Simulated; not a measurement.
bcc Ta (0 0 1) on rutile TiO2 (0 0 1) (film strained to the substrate, started from cuts of the bulks and a machine-learned relaxation; slabs Ti10O20 and Ta12, which can lie off the formulas)

A periodic stack without vacuum, bcc Ta (0 0 1) on rutile TiO2 (0 0 1) (film strained to the substrate, started from cuts of the bulks and a machine-learned relaxation; slabs Ti10O20 and Ta12, which can lie off the formulas): substrate slab Ti10O20, film Ta12, surface cells [[0, 1], [-1, 0]] and [[-1, 1], [-1, -1]], film strained by -1.1 and -1.1 %, outermost planes OTi/OTi and Ta/Ta as cut, which need not be the usual terminations and can put a slab off its formula.

The start was prepared with a machine-learned potential, and the result is one local minimum, with the in-plane cell held and forces under 0.04 eV/Å; the film can end far from its bulk form.

Computed with PBE (plane waves to 420 eV, PAW). Scalar-relativistic, without spin–orbit coupling; the runs are not spin-polarised; PBE gaps are too small against experiment. Its k-point mesh 6×6×1, Fermi–Dirac width 0.05 eV.

```
Property                                                                                   Result
--------------------------------------------------------------------------------  ---------------
interface area                                                                            21.6 Å²
period                                                                                    26.15 Å
heights between the nearest atoms of the two slabs at the two interfaces          1.96 and 1.96 Å
Ta–Ti contacts across the interfaces within 1.22 times the sum of covalent radii   4, mean 2.92 Å
O–Ta contacts across the interfaces within 1.22 times the sum of covalent radii    4, mean 1.98 Å
```

```
CELL_PARAMETERS angstrom
      4.64351    -0.00016     0.00151
      0.00001     4.64345    -0.06826
      0.01459     0.37079    26.14346
ATOMIC_POSITIONS crystal
  Ti 0.95310 0.97321 0.09671
  Ti 0.45345 0.47348 0.04986
  O  0.24848 0.67844 0.09661
  O  0.73819 0.75899 0.03130
  O  0.16812 0.18892 0.03128
  O  0.65817 0.26882 0.09666
  Ti 0.95388 0.97321 0.20956
  Ti 0.45362 0.47285 0.15976
  O  0.25547 0.67122 0.21070
  O  0.75612 0.77622 0.15072
  O  0.15055 0.17056 0.15069
  O  0.65106 0.27571 0.21073
  Ti 0.95346 0.97334 0.32117
  Ti 0.45349 0.47356 0.27132
  O  0.25575 0.67088 0.32567
  O  0.75605 0.77665 0.26678
  O  0.15014 0.17068 0.26678
  O  0.64979 0.27694 0.32568
  Ti 0.95088 0.97559 0.43270
  Ti 0.45295 0.47367 0.38293
  O  0.25457 0.67195 0.44168
  O  0.75439 0.77659 0.38174
  O  0.15001 0.17213 0.38173
  O  0.64892 0.27765 0.44181
  Ti 0.95172 0.97487 0.54258
  Ti 0.44978 0.47680 0.49578
  O  0.23746 0.68911 0.56101
  O  0.74720 0.76960 0.49582
  O  0.15684 0.17924 0.49577
  O  0.66724 0.25927 0.56126
  Ta 0.69995 0.72310 0.69930
  Ta 0.20404 0.22723 0.69931
  Ta 0.70859 0.21851 0.63629
  Ta 0.19586 0.73138 0.63616
  Ta 0.70146 0.72585 0.82917
  Ta 0.20126 0.22564 0.82917
  Ta 0.70155 0.22557 0.76327
  Ta 0.20168 0.72544 0.76328
  Ta 0.69486 0.71945 0.95621
  Ta 0.20759 0.23224 0.95620
  Ta 0.70321 0.22387 0.89315
  Ta 0.19911 0.72799 0.89313
```
